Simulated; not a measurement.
## PBE-D3(BJ) against r2SCAN+rVV10: WSe2

Base system: WSe$_{2}$ in the 2H-MoS2 type structure (space group P6_3/mmc, No. 194; a = 3.2791 Å, c = 12.7861 Å; layered, stacked along the Cartesian z axis).

(Cell as relaxed with PBE-D3(BJ).)

Levels (PAW): PBE-D3(BJ) (420 eV, without spin-orbit coupling); r2SCAN+rVV10 (500 eV, without spin-orbit coupling).

Each level relaxes its own structure.

```tsv
quantity	PBE-D3(BJ)	r2SCAN+rVV10
volume per atom	19.84 Å³	20.67 Å³
lattice parameter a	3.279 Å	3.300 Å
lattice parameter c	12.786 Å	13.151 Å
band gap	0.87 eV	1.12 eV
gap character	indirect, Γ → K–Γ (47 % along)	indirect, Γ → k = (0.182, 0.182, 0) in the run's primitive reciprocal basis
hole mass	1.3 mₑ along c, 0.70 mₑ across	0.96 mₑ along c, 0.77 mₑ across
```

PBE-D3(BJ)'s volume per atom lies 0.83 Å³ below r2SCAN+rVV10's (4.0 %); PBE-D3(BJ)'s lattice parameter a lies 0.021 Å below r2SCAN+rVV10's (0.6 %); PBE-D3(BJ)'s lattice parameter c lies 0.365 Å below r2SCAN+rVV10's (2.8 %); PBE-D3(BJ)'s band gap lies 0.25 eV below r2SCAN+rVV10's; both gaps are indirect, from Γ to the same conduction-band valley between K and Γ, at k = (0.176, 0.176, 0) with PBE-D3(BJ) and (0.182, 0.182, 0) with r2SCAN+rVV10. Neither level is exact; r2SCAN+rVV10 is the comparison here, not a measurement.

Spin-orbit coupling, missing from the scalar runs, can matter with W. Masses are band curvatures over ±0.01 Å⁻¹ around the edge. Stability against distortions was not tested.
